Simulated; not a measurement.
Base system: ZnF2 in the rutile structure (space group P4_2/mnm, No. 136; a = 4.8011 Å, c = 3.1749 Å). Axes: x, y, z lie along a, b, c of the conventional cell.

The values are results of DFT with PBE, PAW potentials and a 420 eV plane-wave cutoff, spin-orbit coupling left out, not measurements.

For the base:

The electron mass comes out as 0.41 mₑ along c, 0.45 mₑ across (at Γ). The band gap is 3.52 eV and the smallest direct gap is 3.53 eV.

Now apply this change: a pure shear with ε_xz = ε_zx = 0.0067; the atoms relax in the strained cell.

What happens to the electron mass?

The electron mass becomes 0.41 mₑ along z, 0.45 mₑ across (at Γ) (base: 0.41 mₑ along c, 0.45 mₑ across (at Γ)).

What does the calculation give for the band gap after the change?

The band gap falls by 0.02 eV to 3.50 eV.

What does the calculation give for the stress after the change?

The stress (xx, yy, zz, yz, xz, xy; compression positive) amounts to (0.01, 0.01, 0.01, 0.00, -0.43, 0.00) GPa.

Estimate the effect on the smallest direct gap.

The smallest direct gap is still 3.53 eV.

Effective masses come from finite differences of ±0.01 Å⁻¹. Stability against distortions was not tested.
